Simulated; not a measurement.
Band offset of AlP/BeTe (110) on BeTe by the potential line-up, from a (110) superlattice of 12 layers of AlP and 6 of BeTe (both in the zinc blende type), in-plane lattice that of BeTe; the cell holds Al12P12Be6Te6. Offsets are the edge of BeTe less that of AlP.

Levels used, each named beside its values: PBE (plane waves to 420 eV, PAW); HSE06 (plane waves to 420 eV, PAW). Geometries and values that name no level are of the first. Spin–orbit coupling is left out; with elements this heavy it can move edges by tenths of an eV. Its k-point mesh 6×4×1, Fermi–Dirac width 0.01 eV. HSE06 ran on meshes of its own (5×4×5); its edges and gaps are taken over the mesh and over extra points off it, mostly where PBE has its edges.

```json
[
 {"quantity (eV)": "valence edge over the bulk's mean potential (HSE06)", "AlP": "2.110", "BeTe": "0.481"},
 {"quantity (eV)": "conduction edge over the same (HSE06)", "AlP": "4.253", "BeTe": "3.182"}
]
```

In the superlattice the mean electrostatic potential energy in BeTe lies +2.001 eV against that in AlP (PBE).

Work out the offsets and the type of alignment.

Valence: 0.481 − (2.110) + (+2.001) = +0.37 eV. Conduction: 3.182 − (4.253) + (+2.001) = +0.93 eV. The junction is type II (staggered).
